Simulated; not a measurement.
Start from Sn (space group I4_1/amd, No. 141; a = 5.949 Å, c = 3.214 Å; relaxed with 0.1 eV smearing). Axes: x, y, z lie along a, b, c of the conventional cell.

(Cell as relaxed with PBE.)

Levels (PAW): PBE (420 eV, spin-orbit coupling left out); r2SCAN (500 eV, without spin-orbit coupling).

Each level relaxes its own structure.

| base | PBE | r2SCAN |
|---|---|---|
| volume per atom | 28.44 Å³ | 27.60 Å³ |
| lattice parameter a | 5.949 Å | 5.887 Å |
| band gap | zero | zero |

It is then changed as follows: the cell is compressed by 1.30 % along x with no lateral relaxation; the atoms relax in the strained cell.

```json
[
 {"quantity": "largest internal atomic displacement", "PBE": "0.044 Å", "r2SCAN": "0.035 Å"},
 {"quantity": "shortest interatomic distance", "PBE": "3.059 Å", "r2SCAN": "3.032 Å"},
 {"quantity": "energy relative to the base (free energy F)", "PBE": "+0.9 meV/atom", "r2SCAN": "+1.2 meV/atom"},
 {"quantity": "pressure (mean of the normal stresses, compression positive)", "PBE": "0.6 GPa", "r2SCAN": "0.7 GPa"}
]
```

PBE's largest internal atomic displacement lies 0.009 Å above r2SCAN's; PBE's shortest interatomic distance lies 0.0278 Å above r2SCAN's (0.9 %). Neither level is exact; r2SCAN is the comparison here, not a measurement.

Stability against distortions was not tested.
